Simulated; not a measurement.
A periodic model of amorphous Si24O51In2:

```xyz
77
Lattice="10.7022 -0.4358 -0.8258 -0.4358 10.6399 0.2018 -0.8258 0.2018 10.2441" Properties=species:S:1:pos:R:3 pbc="T T T"
Si     0.9536     1.3644     9.8227
Si     5.3395     4.5076     2.3832
Si     8.6305     1.8433     6.3891
Si     3.6022     7.9459     7.5984
Si     7.9532     9.5920     6.2645
Si     0.5732     8.8403     0.3158
Si     2.6085     2.8356     7.9578
Si     4.1548     1.0459     4.0955
Si     4.3343     1.8842     1.3145
Si     1.7121     7.9498     5.1494
Si     5.3179     2.2367     8.9371
Si     3.5624     7.7783     0.2343
Si     8.6560     6.9997     7.6391
Si    10.4503     2.2610     0.1606
Si     5.1676     9.1442     5.3375
Si     7.1921     4.1596     7.6284
Si     0.0604     6.1102     6.7859
Si     6.2744     3.1003     4.9692
Si     0.3768     3.3410     6.0275
Si     9.0502     7.9954     1.3692
Si     4.1585     7.3222     3.1751
Si     1.0494     1.8663     3.6255
Si     9.9389     9.4137     3.8539
Si     2.4032     5.6545     8.8041
O      2.1403     8.5215     0.3285
O      7.7491     8.3061     7.2517
O      4.2065     3.3912     1.9388
O      5.5175     1.8813     0.1890
O      6.2626     4.8898     1.1212
O     -0.3443    10.5956    10.0109
O      6.6403     9.8206     5.3546
O      4.4802     5.7391     3.0393
O     -0.1637     2.5549     9.8794
O      0.8993     2.3485     2.1071
O      0.6860     9.1213     4.7451
O      4.9350     8.4548     6.8167
O      4.2795     8.0024     1.6798
O      6.3302     4.1663     6.2389
O      5.2469     8.0229     4.1615
O     -0.5058     4.6581     6.3632
O     -0.5438     2.1629     6.6787
O      8.8833     8.6932     2.8576
O      2.7097     7.5952     3.9065
O     -1.0443     7.9365     9.6357
O      4.9079     2.2150     4.9582
O      4.1707     2.4648     7.7885
O      2.9506     1.2533     0.7229
O      6.3440     3.9095     3.5646
O     -0.0749     8.7874     1.7912
O      0.9532     6.0040     8.1408
O      0.8702     6.5980     5.4770
O      0.5833     3.1922     4.4475
O      6.1127     0.9216     8.4899
O      1.9014     3.3897     6.6097
O      8.3790     3.0320     7.4834
O      2.3868     8.3845     6.5885
O      4.0111    10.2559     5.0340
O      7.5822     2.1125     5.1596
O      8.8378     6.4212     1.5152
O      3.3337     6.1729     0.0148
O     -0.0335     0.7150     3.9755
O      9.2806     9.4701     5.3600
O      7.7420     5.6664     8.0799
O      9.9417     3.8029     0.2086
O      2.5618     4.0615     9.0501
O      3.4989     8.5715     9.1280
O      6.2706     3.6483     8.9091
O      3.5577     6.3062     7.8134
O      8.4447     0.3079     7.0574
O      1.7764     1.5175     8.4222
O      9.4756     6.6030     6.2963
O      8.0655     8.6320     0.2202
O      4.7639     0.9257     2.5766
O      9.1918     1.2629     0.3218
O      2.5574     1.3700     4.0271
In     8.2157     4.7110     0.6796
In     7.6478    -0.0046     9.4050
```

Calculation: PBE, scalar-relativistic without spin-orbit coupling (plane waves to 420 eV, PAW).

A CHGNet melt-quench gave the starting glass, which DFT then relaxed. O atoms were pushed apart under 1.9 Å during the dynamics, to hinder bonds among them. The hot cell was widened where its pressure passed 15 GPa and brought back towards the set density. It is the lowest in DFT energy of 2 quenches. It is a model cell: composition and starting density were chosen by hand, and all elements were melted together. No dispersion term was used. Its density started from a set value of 2.47 and ended at 2.47 g/cm³. Cooling (nominally 400 K/ps over its main leg) ran many orders faster than in experiment, which tends to leave more defects and strain. One small periodic cell is one sample of the glass; other quenches scatter about these values. The volume was held where the preparation left it and the shape relaxed, at a PBE pressure of 0.6 GPa. Stress components on the final sampling reach 0.7 GPa.

Cut-offs for bonds: Si-Si 2.60 Å, Si-O 1.90 Å, Si-In 2.78 Å, O-O 1.58 Å, O-In 2.50 Å, In-In 3.12 Å. Two cations that share two anions don't count as bonded, nor two that share one unless they lie closer than Si-Si 2.38 Å, Si-In 2.71 Å, In-In 3.04 Å.

Give the coordination numbers, mean bond lengths and angles.


| Quantity | Result |
|---|---|
| Mean coordination of Si by anions | 4.00 (24 with 4) |
| Mean coordination of O | 2.02 (50 with 2, 1 with 3) |
| Mean coordination of In by anions | 3.50 (1 with 3, 1 with 4) |
| Mean Si-O bond | 1.634 Å (spread 0.019 Å, 96 counted) |
| Mean O-In bond | 2.076 Å (spread 0.173 Å, 7 counted) |
| Bond angle at Si | mean 109.5°, spread 3.7° |
| Bond angle at O | mean 136.5°, spread 11.4° |
| Bond angle at In | mean 112.1°, spread 21.5° |

Which atoms depart from the most common coordination of their element?

O69 has 3 (Si5 1.68 Å, Si3 1.68 Å, In77 2.50 Å). The two In atoms have no most common number: In76 has 3 and In77 has 4 (O72 2.00 Å, O74 2.01 Å, O53 2.01 Å, O69 2.50 Å). The long O69-In77 contact lies right at the cut-off, so it is a weak contact at most; without it In77 would have 3 and O69 would have 2, and the spread of the O-In bonds rests largely on it.

List the pairs of like atoms that count as bonded by the rules above.

There are none by these rules.
